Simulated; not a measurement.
# Converging the plane-wave cutoff: CsPbCl₃ (P4mm, 5 atoms in the cell)

```yaml
crystal:
  lattice:
    - [5.63805, 0.00000, 0.00000]
    - [0.00000, 5.63805, 0.00000]
    - [0.00000, 0.00000, 5.63805]
  atoms:
    - { symbol: Cs, position: [0.00000, 0.00000, 0.00887] }
    - { symbol: Pb, position: [0.50000, 0.50000, 0.50000] }
    - { symbol: Cl, position: [0.50000, 0.00000, 0.50000] }
    - { symbol: Cl, position: [0.00000, 0.50000, 0.50000] }
    - { symbol: Cl, position: [0.50000, 0.50000, 0.00000] }
```

Method: PBE (plane waves, PAW).

Base settings: basis.ecutwfc = 420 eV; kpoints.mp_grid.grid = 5 5 5; hamiltonian.xc = pbe; hamiltonian.pseudopotentials = {kind: paw} (the program's default PAW files); scf.occupations.method = fermi_dirac; scf.occupations.width = 0.05 eV.

The second cell is the first with its lattice scaled by 0.98.

The mesh stays at the base's, so the ladder's end is converged at best in this setting alone.

The first pressure column holds the program's estimate of the finite-basis (Pulay) stress, which hides part of the cutoff error; the other is without it.

Only quantities that move along the ladder and can be compared are tabulated.

The count of work is k-points × plane waves × bands × iterations; it is no time. 

The starting cell has typed, rounded lattice constants, without a prior relaxation at this level. Its lattice was rescaled by up to half a per cent. One atom was moved a little off its site on purpose.

| basis.ecutwfc | free energy less the last step's (meV/atom) | energy of the compressed cell less the first (meV/atom) | pressure (GPa) | pressure without the Pulay estimate (GPa) | largest difference of a force vector from the last step's (eV/Å) | count of work / last |
|---|---|---|---|---|---|---|
| 145 eV | 9301.94 | 44.76 | -0.44 | -135.98 | 0.045 | 0.075 |
| 170 eV | 3968.57 | -8.77 | 0.77 | -70.64 | 0.005 | 0.091 |
| 190 eV | 1899.04 | 48.12 | 1.66 | -38.84 | 0.007 | 0.093 |
| 210 eV | 861.22 | 48.38 | 1.65 | -19.94 | 0.003 | 0.11 |
| 230 eV | 381.76 | 31.39 | 1.40 | -9.62 | 0.003 | 0.10 |
| 250 eV | 163.01 | 26.46 | 1.30 | -4.11 | 0.001 | 0.12 |
| 295 eV | 19.09 | 27.84 | 1.21 | 0.38 | 0.000 | 0.16 |
| 335 eV | 2.63 | 28.02 | 1.23 | 1.11 | 0.000 | 0.19 |
| 380 eV | 0.54 | 28.02 | 1.23 | 1.22 | 0.000 | 0.23 |
| 420 eV | 0.28 | 28.01 | 1.23 | 1.23 | 0.000 | 0.26 |
| 460 eV | 0.16 | 28.01 | 1.23 | 1.23 | 0.000 | 0.30 |
| 505 eV | 0.10 | 28.00 | 1.23 | 1.23 | 0.000 | 0.35 |
| 565 eV | 0.06 | 28.00 | 1.23 | 1.23 | 0.000 | 0.41 |
| 630 eV | 0.04 | 28.00 | 1.23 | 1.23 | 0.000 | 0.49 |
| 735 eV | 0.03 | 28.00 | 1.23 | 1.23 | 0.000 | 0.63 |
| 840 eV | 0.02 | 28.00 | 1.23 | 1.23 | 0.000 | 0.75 |
| 1010 eV | 0.00 | 28.00 | 1.23 | 1.23 | 0.000 | 1.0 |

Coarsest basis.ecutwfc that holds the pressure without the Pulay estimate within 0.1 GPa of the last step, with all finer ones: 380 eV, at 0.23 of the last step's count of work; the step before is off by 0.12 GPa.

Coarsest basis.ecutwfc that holds the forces within 0.02 eV/Å of the last step, with all finer ones: 170 eV, at 0.091 of the last step's count of work; the step before is off by 0.045 eV/Å.

Coarsest basis.ecutwfc that holds the free energy within 5 meV/atom of the last step, with all finer ones: 335 eV, at 0.19 of the last step's count of work; the step before is off by 19 meV/atom.

The energy difference between the two cells stays within 1 meV/atom of the last step's from 295 eV on, the total only from 380 eV on: much of the error is common to both cells and cancels.

Two neighbours can agree and both be off: 190 eV and 210 eV differ by 0.26 meV/atom in the energy of the compressed cell less the first, yet lie about 20 meV/atom from the last step.

At the lowest cutoff the pressure without the Pulay estimate lies 137 GPa under the last step's, the usual sign of Pulay stress in an incomplete plane-wave basis.

Keys are those of the program.
